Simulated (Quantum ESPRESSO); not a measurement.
**Input and output of a self-consistent single point for Sr3AlN3 (P6_3/m, 14 atoms in the cell) (Quantum ESPRESSO)**

Level of theory: PBEsol, PseudoDojo standard norm-conserving (PBESOL) pseudopotentials (plane waves; Quantum ESPRESSO).

Input as run:

```fortran
&control
  calculation = 'scf',
  outdir = './tmp/',
  pseudo_dir = './',
  tprnfor = .true.,
  tstress = .true.,
/
&system
  ibrav = 0,
  nat = 14,
  ntyp = 3,
  ecutwfc = 85,
  occupations = 'smearing',
  smearing = 'gauss',
  degauss = 0.000734986,
/
&electrons
  conv_thr = 1.0d-8,
  mixing_beta = 0.5,
/
ATOMIC_SPECIES
Sr    87.6200  Sr.upf
Al    26.9815  Al.upf
N     14.0070  N.upf
CELL_PARAMETERS angstrom
   7.6614101797     0.0000000000     0.0000000000
  -3.8307050898     6.6349758444     0.0000000000
   0.0000000000     0.0000000000     5.3958600000
ATOMIC_POSITIONS crystal
Sr    0.9278300000    0.6406600000    0.2500000000
Sr    0.0721700000    0.3593400000    0.7500000000
Sr    0.2871700000    0.9278300000    0.7500000000
Sr    0.7128300000    0.0721700000    0.2500000000
Sr    0.3593400000    0.2871700000    0.2500000000
Sr    0.6406600000    0.7128300000    0.7500000000
Al    0.6666666667    0.3333333333    0.7500000000
Al    0.3333333333    0.6666666667    0.2500000000
N     0.8939400000    0.5895100000    0.7500000000
N     0.1060600000    0.4104900000    0.2500000000
N     0.3044300000    0.8939400000    0.2500000000
N     0.6955700000    0.1060600000    0.7500000000
N     0.4104900000    0.3044300000    0.7500000000
N     0.5895100000    0.6955700000    0.2500000000
K_POINTS automatic
3 3 3  0 0 0
```

Output (repeated stretches shortened):

```
     Message from routine setup:
     using ibrav=0 with symmetry is DISCOURAGED, use correct ibrav instead
     G-vector sticks info
     --------------------
     sticks:   dense  smooth     PW     G-vecs:    dense   smooth      PW
     Sum        4927    4927   1333               195869   195869   27379

     bravais-lattice index     =            0
     lattice parameter (alat)  =      14.4780  a.u.
     unit-cell volume          =    1850.9954 (a.u.)^3
     number of atoms/cell      =           14
     number of atomic types    =            3
     number of electrons       =        96.00
     number of Kohn-Sham states=           58
     kinetic-energy cutoff     =      85.0000  Ry
     charge density cutoff     =     340.0000  Ry
     scf convergence threshold =      1.0E-08
     mixing beta               =       0.5000
     number of iterations used =            8  plain     mixing
     Exchange-correlation= PBESOL
                           (   1   4  10   8   0   0   0)

     crystal axes: (cart. coord. in units of alat)
               a(1) = (   1.000000   0.000000   0.000000 )
               a(2) = (  -0.500000   0.866025   0.000000 )
               a(3) = (   0.000000   0.000000   0.704291 )

     reciprocal axes: (cart. coord. in units 2 pi/alat)
               b(1) = (  1.000000  0.577350 -0.000000 )
               b(2) = (  0.000000  1.154701  0.000000 )
               b(3) = (  0.000000 -0.000000  1.419868 )

     ./Sr.upf
     Pseudo is Norm-conserving + core correction, Zval = 10.0
     Using radial grid of 1834 points,  6 beta functions with:

     ./Al.upf
     Pseudo is Norm-conserving + core correction, Zval =  3.0
     Using radial grid of 1876 points,  6 beta functions with:

     ./N.upf
     Pseudo is Norm-conserving + core correction, Zval =  5.0
     Using radial grid of 1058 points,  4 beta functions with:

     atomic species   valence    mass     pseudopotential
     Sr               10.00    87.62000     Sr( 1.00)
     Al                3.00    26.98150     Al( 1.00)
     N                 5.00    14.00700     N ( 1.00)

     12 Sym. Ops., with inversion, found ( 6 have fractional translation)

   Cartesian axes

     site n.     atom                  positions (alat units)
         1        Sr     tau(   1) = (   0.6075000   0.5548278   0.1760727  )
         2        Sr     tau(   2) = (  -0.1075000   0.3111976   0.5282180  )
         3        Sr     tau(   3) = (  -0.1767450   0.8035244   0.5282180  )
         4        Sr     tau(   4) = (   0.6767450   0.0625011   0.1760727  )
         5        Sr     tau(   5) = (   0.2157550   0.2486965   0.1760727  )
         6        Sr     tau(   6) = (   0.2842450   0.6173289   0.5282180  )
         7        Al     tau(   7) = (   0.5000000   0.2886751   0.5282180  )
         8        Al     tau(   8) = (  -0.0000000   0.5773503   0.1760727  )
         9        N      tau(   9) = (   0.5991850   0.5105306   0.5282180  )
        10        N      tau(  10) = (  -0.0991850   0.3554948   0.1760727  )
        11        N      tau(  11) = (  -0.1425400   0.7741747   0.1760727  )
        12        N      tau(  12) = (   0.6425400   0.0918507   0.5282180  )
        13        N      tau(  13) = (   0.2582750   0.2636441   0.5282180  )
        14        N      tau(  14) = (   0.2417250   0.6023813   0.1760727  )

     number of k points=     6  Gaussian smearing, width (Ry)=  0.0007
                       cart. coord. in units 2pi/alat
        k(    1) = (   0.0000000   0.0000000   0.0000000), wk =   0.0740741
        k(    2) = (   0.0000000   0.0000000   0.4732894), wk =   0.1481481
        k(    3) = (   0.0000000   0.3849002   0.0000000), wk =   0.4444444
        k(    4) = (   0.0000000   0.3849002   0.4732894), wk =   0.8888889
        k(    5) = (   0.3333333   0.5773503   0.0000000), wk =   0.1481481
        k(    6) = (   0.3333333   0.5773503   0.4732894), wk =   0.2962963

     Dense  grid:   195869 G-vectors     FFT dimensions: (  90,  90,  60)

     Initial potential from superposition of free atoms

     starting charge      95.9487, renormalised to      96.0000

     Self-consistent Calculation

     iteration #  1     ecut=    85.00 Ry     beta= 0.50
     Davidson diagonalization with overlap
     ethr =  1.00E-02,  avg # of iterations =  7.5

     total energy              =    -542.17342021 Ry
     estimated scf accuracy    <       6.03984447 Ry

     iteration #  2     ecut=    85.00 Ry     beta= 0.50
     Davidson diagonalization with overlap
     ethr =  6.29E-03,  avg # of iterations =  4.2

     total energy              =    -543.63710968 Ry
     estimated scf accuracy    <       5.79381124 Ry

     iteration #  3     ecut=    85.00 Ry     beta= 0.50
     Davidson diagonalization with overlap
     ethr =  6.04E-03,  avg # of iterations =  2.2

     total energy              =    -544.60887310 Ry
     estimated scf accuracy    <       0.13668840 Ry

   [... 11 blocks of this kind left out ...]

     iteration # 15     ecut=    85.00 Ry     beta= 0.50
     Davidson diagonalization with overlap
     ethr =  4.21E-10,  avg # of iterations =  3.0

     total energy              =    -544.61622354 Ry
     estimated scf accuracy    <       0.00000013 Ry

     iteration # 16     ecut=    85.00 Ry     beta= 0.50
     Davidson diagonalization with overlap
     ethr =  1.41E-10,  avg # of iterations =  2.0

     End of self-consistent calculation

          k = 0.0000 0.0000 0.0000 ( 24365 PWs)   bands (ev):

   -26.3570 -26.3000 -26.3000 -26.2821 -26.2821 -26.2704  -8.8865  -8.8095
    -8.7286  -8.7286  -8.7017  -8.6873  -8.6873  -8.4821  -8.4821  -8.4302
    -8.4302  -8.3646  -8.3532  -8.3236  -8.3236  -8.3054  -8.3054  -8.1312
    -5.0887  -4.8186  -4.1122  -4.1122  -4.0862  -4.0862   3.7418   4.1250
     5.1493   5.1493   5.1635   5.1635   5.5690   5.7922   6.6020   6.6020
     6.6428   6.6428   6.8178   6.8178   6.8805   7.0626   7.0626   7.1546
     7.6065   9.3893   9.4101   9.7786  10.1362  11.2480  11.2480  11.5234
    11.5234  11.9199

          k = 0.0000 0.0000 0.4733 ( 24498 PWs)   bands (ev):

   -26.3352 -26.2952 -26.2952 -26.2918 -26.2862 -26.2862  -8.9166  -8.9166
    -8.9028  -8.8802  -8.8802  -8.7949  -8.5878  -8.5112  -8.4461  -8.4461
    -8.3968  -8.3848  -8.3848  -8.2727  -8.2420  -8.2420  -8.1803  -8.1803
    -4.7615  -4.6532  -3.9099  -3.9099  -3.9040  -3.9040   3.8052   3.9250
     4.9535   4.9535   5.0291   5.0291   5.0927   5.2097   6.1825   6.1825
     6.2169   6.2169   6.7202   6.7202   6.7366   6.7366   6.8496   6.9788
     8.6092   9.0864   9.3243   9.8692  10.4093  10.9372  11.6851  11.6851
    12.3710  12.3710

   [... 4 blocks of this kind left out ...]

     the Fermi energy is     7.3313 ev

!    total energy              =    -544.61622356 Ry
     estimated scf accuracy    <          1.1E-10 Ry
     smearing contrib. (-TS)   =      -0.00000000 Ry
     internal energy E=F+TS    =    -544.61622356 Ry

     The total energy is F=E-TS. E is the sum of the following terms:
     one-electron contribution =    -112.12814034 Ry
     hartree contribution      =      98.59842498 Ry
     xc contribution           =    -140.56486664 Ry
     ewald contribution        =    -390.52164157 Ry

     convergence has been achieved in  16 iterations

     Forces acting on atoms (cartesian axes, Ry/au):

     atom    1 type  1   force =     0.00390427    0.00020533    0.00000000
     atom    2 type  1   force =    -0.00390427   -0.00020533    0.00000000
     atom    3 type  1   force =     0.00177432    0.00348386    0.00000000
     atom    4 type  1   force =    -0.00177432   -0.00348386    0.00000000
     atom    5 type  1   force =    -0.00212995    0.00327854   -0.00000000
     atom    6 type  1   force =     0.00212995   -0.00327854    0.00000000
     atom    7 type  2   force =     0.00000000   -0.00000000    0.00000000
     atom    8 type  2   force =    -0.00000000    0.00000000    0.00000000
     atom    9 type  3   force =    -0.00057188   -0.00065679    0.00000000
     atom   10 type  3   force =     0.00057188    0.00065679    0.00000000
     atom   11 type  3   force =     0.00028285   -0.00082366    0.00000000
     atom   12 type  3   force =    -0.00028285    0.00082366    0.00000000
     atom   13 type  3   force =     0.00085474   -0.00016687   -0.00000000
     atom   14 type  3   force =    -0.00085474    0.00016687   -0.00000000

     Total force =     0.009811     Total SCF correction =     0.000013

          total   stress  (Ry/bohr**3)                   (kbar)     P=      -28.98
  -0.00019227   0.00000000  -0.00000000          -28.28        0.00       -0.00
   0.00000000  -0.00019227  -0.00000000            0.00      -28.28       -0.00
   0.00000000   0.00000000  -0.00020637            0.00        0.00      -30.36

   JOB DONE.
```

The run converged in 16 iterations.

The starting cell comes from a database of computed structures (which also holds hypothetical and non-ambient phases and stackings), without a prior relaxation at this level.

Cost on one core of a shared machine: roughly 3 min.
